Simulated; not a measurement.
CdS under load (space group P6_3mc), PBEsol with spin-orbit coupling, rigid bands. Condition of this run: hydrostatic pressure 10 GPa (the target of the relaxation), with the wurtzite structure kept, though real CdS turns to rock salt well below this pressure. Band gap 1.33 eV, N_c = 1.40e18 cm⁻³ and N_v = 3.64e19 cm⁻³ at 300 K, conductivity masses along x (a = (3.95, 0.00, 0.00) Å; b = (-1.98, 3.42, 0.00) Å; c = (0.00, 0.00, 6.46) Å) of 0.155 mₑ (electrons) and 0.924 mₑ (holes). Take k_BT = 0.02585 eV.

Question: Find the intrinsic carrier density and the intrinsic Fermi level.

Answer: n_i = √(N_c N_v) exp(−E_g/2k_BT) = 7.14e18 × exp(−25.72) = 4.8e7 cm⁻³. The level lies (k_BT/2) ln(N_v/N_c) = 42 meV from mid-gap (positive towards the conduction band). Each 0.1 eV added to the gap lowers n_i by a factor of 6.9.

Question: A film of it is 8 nm thick, with its normal along the direction named. Estimate the confinement energies in an infinite well.

Answer: ħ²π²/(2m t²) = 0.376 eV·nm²/(m/mₑ × t²) gives 37.9 meV for electrons and 6.36 meV for holes, so the gap would widen to about 1.37 eV. Finite barriers and nonparabolic bands lower this, and with several valleys or bands the heaviest mass along the normal sets the lowest level, not this average.

Question: What thermal injection velocity √(2k_BT/πm) limits a ballistic channel along the direction named?

Answer: 1.37e7 cm/s for electrons and 5.60e6 cm/s for holes, a ratio of √(m_h/m_e) = 2.44, for dilute carriers.

Rigid bands with the computed gap, which PBEsol makes too small, so n_i comes out far too high; masses take one relaxation time for all states.
